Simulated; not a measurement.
# ZnSe with two functionals, tensor shear ε_xy = −2.47 %

Base system: ZnSe in the zinc blende structure (space group F-43m, No. 216; a = 5.733 Å). Axes: x, y, z lie along the cube axes.

(Cell as relaxed with PBE.)

Levels (PAW, earlier PAW set): PBE (420 eV, no SOC); r2SCAN (500 eV, without spin-orbit coupling).

Each level relaxes its own structure.

| base | PBE | r2SCAN |
|---|---|---|
| volume per atom | 23.55 Å³ | 22.74 Å³ |
| lattice parameter a | 5.733 Å | 5.666 Å |
| band gap | 1.15 eV | 1.86 eV |

The change: a pure shear with ε_xy = ε_yx = -0.0247; the atoms relax in the strained cell.

```csv
quantity,PBE,r2SCAN
shift of the gap caused by the change,-0.16 eV,?
"valence-band top at Γ (three highest levels, from the VBM)","0.00, -0.16, -0.27 eV",?
energy relative to the base (free energy F),+6.7 meV/atom,?
gap character,direct at Γ,?
```

Problem. What does r2SCAN give?

Solution. 
- shift of the gap caused by the change, r2SCAN: -0.18 eV
- valence-band top at Γ (three highest levels, from the VBM), r2SCAN: 0.00, -0.17, -0.29 eV
- energy relative to the base (free energy F), r2SCAN: +7.2 meV/atom
- gap character, r2SCAN: direct at Γ

PBE's shift of the gap caused by the change lies 0.02 eV above r2SCAN's; PBE's energy relative to the base lies 0.5 meV/atom below r2SCAN's; the two agree on the gap character. Neither level is exact; r2SCAN is the comparison here, not a measurement.

Stability against distortions was not tested. Labels are those of the standard path for the cell's own space group.
